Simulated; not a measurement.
# BeS: response to strain

The reference is BeS in the zinc blende structure (space group F-43m, No. 216; a = 4.838 Å). Axes: x, y, z lie along the cube axes.

Strains are applied to the cell and any free atomic positions relax; under biaxial strain the out-of-plane vector relaxes too.

All numbers come from PBEsol, PAW, 420 eV (scalar-relativistic without spin-orbit coupling).

Candidates:
(a) biaxial strain −1.00 %, plane normal [001], relaxed out of plane
(b) biaxial strain +1.50 %, plane normal [001], relaxed out of plane
(c) biaxial strain +1.00 %, plane normal [001], relaxed out of plane
(d) biaxial strain −2.00 %, plane normal [001], relaxed out of plane
(e) biaxial strain +2.50 %, plane normal [001], relaxed out of plane

Notes on the quantities. in-plane stress: mean in-plane stress (compression positive).

Order them by in-plane stress, lowest first.

(e) biaxial strain +2.50 %, plane normal [001], relaxed out of plane (-3.9 GPa), (b) biaxial strain +1.50 %, plane normal [001], relaxed out of plane (-2.5 GPa), (c) biaxial strain +1.00 %, plane normal [001], relaxed out of plane (-1.7 GPa), (a) biaxial strain −1.00 %, plane normal [001], relaxed out of plane (+1.8 GPa), (d) biaxial strain −2.00 %, plane normal [001], relaxed out of plane (+3.7 GPa)

Whether these cells are dynamically stable was not tested.
